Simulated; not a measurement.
Take MoTe$_{2}$ in the 2H-MoS2 type structure (space group P6_3/mmc, No. 194; a = 3.497 Å, c = 13.697 Å; layered, stacked along the Cartesian z axis) as the base. Axes: x lies along a and z along c of the hexagonal cell.

All numbers come from plane-wave PAW DFT at the PBE-D3(BJ) level (unnamed code 420 eV), no spin-orbit coupling, earlier PAW set.

Strains are applied to the cell and any free atomic positions relax.

One change was made to it. Results:

| quantity | base | after |
|---|---|---|
| gap character | indirect, Γ → K–Γ (44 % along) | indirect, K–Γ (81 % along) → K–Γ (44 % along) |
| band gap | 0.60 eV | 0.33 eV |
| energy relative to the base (free energy F) | 0 meV/atom | +25 meV/atom |
| smallest direct gap | 1.03 eV | 0.68 eV |

Q: Name the change that was made.
A) isotropic strain −1.26 %
B) isotropic strain −2.54 %
C) strain tensor (xx, yy, zz, yz, xz, xy) = (−1.97, −1.27, +0.41, +0.44, −1.74, −0.23) %

A: B, isotropic strain −2.54 %. For comparison, the band gap in the other runs: strain tensor (xx, yy, zz, yz, xz, xy) = (−1.97, −1.27, +0.41, +0.44, −1.74, −0.23) % gives 0.61 eV; isotropic strain −1.26 % gives 0.48 eV.

With Te present, leaving out spin-orbit coupling can change the band edges. Stability against distortions was not tested. The program warned that a D3 coordination switch lies within reach, so dispersion energies are less smooth here. k-point labels follow each cell's own Brillouin zone.
